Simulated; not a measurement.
```
CELL_PARAMETERS angstrom
      7.01270     0.00000     0.00000
      0.00000     6.67414     0.00000
      0.00000     0.00000    20.11634
ATOMIC_POSITIONS crystal
  Al 0.98994 0.01164 0.00000
  P  0.99465 0.37547 0.00000
  Al 0.67673 0.51164 0.00000
  P  0.67202 0.87547 0.00000
  Ga 0.50350 0.99898 0.09590
  As 0.49984 0.37564 0.09698
  Ga 0.16317 0.49898 0.09590
  As 0.16683 0.87564 0.09698
  Ga 0.00178 0.99964 0.19827
  As 0.99926 0.37448 0.19760
  Ga 0.66488 0.49964 0.19827
  As 0.66740 0.87448 0.19760
  Ga 0.50045 0.00042 0.29839
  As 0.49957 0.37448 0.29900
  Ga 0.16622 0.50042 0.29839
  As 0.16710 0.87448 0.29900
  Ga 0.00010 0.00057 0.39945
  As 0.99990 0.37465 0.39923
  Ga 0.66657 0.50057 0.39945
  As 0.66677 0.87465 0.39923
  Ga 0.50013 0.00053 0.50000
  As 0.49990 0.37463 0.50000
  Ga 0.16653 0.50053 0.50000
  As 0.16677 0.87463 0.50000
  Ga 0.00010 0.00057 0.60055
  As 0.99990 0.37465 0.60077
  Ga 0.66657 0.50057 0.60055
  As 0.66677 0.87465 0.60077
  Ga 0.50045 0.00042 0.70161
  As 0.49957 0.37448 0.70100
  Ga 0.16622 0.50042 0.70161
  As 0.16710 0.87448 0.70100
  Ga 0.00178 0.99964 0.80173
  As 0.99926 0.37448 0.80240
  Ga 0.66488 0.49964 0.80173
  As 0.66740 0.87448 0.80240
  Ga 0.50350 0.99898 0.90410
  As 0.49984 0.37564 0.90302
  Ga 0.16317 0.49898 0.90410
  As 0.16683 0.87564 0.90302
```

Method: PBE (plane waves to 420 eV, PAW). Spin–orbit coupling is left out; PBE gaps are too small against experiment. Its k-point mesh 5×5×2, Fermi–Dirac width 0.01 eV.

Question: This cell holds two materials in layers. Name them, and give its gap.

Answer: A (11-20) superlattice of 1 layers of AlP and 9 of GaAs (both in the wurtzite type), in-plane lattice that of GaAs; the cell holds Al2P2Ga18As18 (AlP and GaAs held in this type, which need not be the stable form).
- strain of bulk AlP held on this lattice, in plane and along the normal: +4.15 and +4.58 %, then -2.22 %
- PBE gap of the superlattice over the mesh and listed points off it: 0.37 eV
